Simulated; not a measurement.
# Response to strain in MgS

The reference is MgS in the rock salt structure (space group Fm-3m, No. 225; a = 5.182 Å). Axes: x, y, z lie along the cube axes.

Strains are applied to the cell and any free atomic positions relax.

Method: PBEsol, PAW, cutoff 420 eV, scalar-relativistic without spin-orbit coupling.

Candidates:
(a) tensor shear ε_xy = +1.43 %
(b) tensor shear ε_xy = +1.14 %
(c) tensor shear ε_xy = +2.00 %
(d) tensor shear ε_xy = +0.57 %
(e) tensor shear ε_xy = +1.71 %

Notes on the quantities. energy relative to the base: free energy F.

Q: Order them by energy relative to the base, lowest first.

A: (d) tensor shear ε_xy = +0.57 % (+0.4 meV/atom), (b) tensor shear ε_xy = +1.14 % (+1.5 meV/atom), (a) tensor shear ε_xy = +1.43 % (+2.4 meV/atom), (e) tensor shear ε_xy = +1.71 % (+3.4 meV/atom), (c) tensor shear ε_xy = +2.00 % (+4.7 meV/atom)

No phonon test of stability was made.
